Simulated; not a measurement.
Input:

End structure of H on the 1x1 (100) surface of rock-salt HfC (cut with top plane C + Hf), one in a 2x2 cell, started at the site 'top C':

```xyz
33
Lattice="6.5779 0.0000 0.0000 0.0000 6.5779 0.0000 0.0000 0.0000 26.0000" Properties=species:S:1:pos:R:3 pbc="T T T"
C      0.0000     0.0000     9.5041
C      0.0000     3.2889     9.5041
C      3.2889     0.0000     9.5041
C      3.2889     3.2889     9.5041
Hf     1.6445     1.6445     9.6000
Hf     1.6445     4.9334     9.6000
Hf     4.9334     1.6445     9.6000
Hf     4.9334     4.9334     9.6000
C      1.6445     1.6445    11.8315
C      1.6445     4.9334    11.8315
C      4.9334     1.6445    11.8315
C      4.9334     4.9334    11.8315
Hf     0.0000     0.0000    11.8581
Hf     0.0000     3.2889    11.8581
Hf     3.2889     0.0000    11.8581
Hf     3.2889     3.2889    11.8581
C      0.0026     0.0026    14.1812
C      0.0026     3.2863    14.1812
C      3.2863     0.0026    14.1812
C      3.2863     3.2863    14.1812
Hf     1.6445     1.6445    14.1446
Hf     1.6445     4.9334    14.1357
Hf     4.9334     1.6445    14.1357
Hf     4.9334     4.9334    14.1177
C      1.6445     1.6445    16.5470
C      1.6445     4.9334    16.4968
C      4.9334     1.6445    16.4968
C      4.9334     4.9334    16.4891
Hf    -0.0276    -0.0276    16.3832
Hf    -0.0276     3.3166    16.3832
Hf     3.3166    -0.0276    16.3832
Hf     3.3166     3.3166    16.3832
H      1.6445     1.6445    17.6746
```

Set-up: 33 atoms, 7.0 Å thick at the start under the adsorbate (thin: gaps and levels are the slab's own); mesh 4x4x1; 0.1 eV smearing; dipole correction on; single point; on the structure that PBE left under its start's symmetry; no spin, no spin-orbit, no U, no dispersion correction. At the end it is bonded to C. In PBE it is, or lies within 0.03 eV of, the lowest of the starts that converged; the order may differ at this level.

A negative adsorption energy means that the adsorbate is more stable on the surface than in its reference.

### Question
Give the change of the step from the bottom to the top vacuum level, against the clean slab at the level r2SCAN, at the PBE geometry.

### Answer
-0.66 eV

### Question
What is the computed adsorption energy against ½ H2(g) at the same level (r2SCAN, at the PBE geometry)?

### Answer
-0.48 eV

### Question
What work function of the top face does r2SCAN, at the PBE geometry give?

### Answer
3.31 eV

### Question
What is the computed change of the work function (r2SCAN, at the PBE geometry)?

### Answer
-0.76 eV
